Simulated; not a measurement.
# Response to strain in LiBr

Base system: LiBr in the rock salt structure (space group Fm-3m, No. 225; a = 5.5111 Å). Axes: x, y, z lie along the cube axes.

Strains are applied to the cell and any free atomic positions relax; under biaxial strain the out-of-plane vector relaxes too.

Level of theory: Kohn–Sham DFT with the PBE functional, run with PAW and 420 eV plane waves, no spin-orbit coupling.

Notes on the quantities. pressure: mean of the normal stresses, compression positive.

| change | volume per atom | electron mass | band gap | pressure |
|---|---|---|---|---|
| base | 20.92 Å³ | 0.35 mₑ (at Γ) | 4.91 eV | 0.00 GPa |
| biaxial strain +4.31 %, plane normal [001], relaxed out of plane | 22.04 Å³ | 0.38 mₑ out of plane, 0.34 mₑ in plane (at Γ) | 4.64 eV | -0.94 GPa |
| biaxial strain +4.95 %, plane normal [111], relaxed out of plane | 22.47 Å³ | 0.37 mₑ out of plane, 0.34 mₑ in plane (at Γ) | 4.34 eV | -1.53 GPa |
| isotropic strain +3.87 % | 23.45 Å³ | 0.35 mₑ (at Γ) | 4.47 eV | -2.28 GPa |
| uniaxial strain ε_xx = −2.85 % | 20.33 Å³ | – | ___ | ___ |
| uniaxial strain ε_xx = +3.82 % | 21.72 Å³ | 0.34 mₑ along x, 0.36 mₑ across (at Γ) | 4.70 eV | -0.83 GPa |
| uniaxial strain ε_xx = +3.96 % | 21.75 Å³ | – | 4.70 eV | -0.85 GPa |
| uniaxial strain ε_yy = +0.38 % | 21.00 Å³ | 0.35 mₑ (at Γ) | 4.89 eV | -0.10 GPa |
| uniaxial strain ε_zz = +2.31 % | 21.41 Å³ | 0.35 mₑ (at Γ) | 4.78 eV | -0.54 GPa |
| tensor shear ε_xz = −0.81 % | 20.92 Å³ | 0.35 mₑ (at Γ) | 4.86 eV | 0.00 GPa |

### Question
What belongs in the blanks?

### Answer

- uniaxial strain ε_xx = −2.85 %, band gap: 5.01 eV
- uniaxial strain ε_xx = −2.85 %, pressure: 0.84 GPa

Effective masses come from finite differences of ±0.01 Å⁻¹. No phonon test of stability was made.
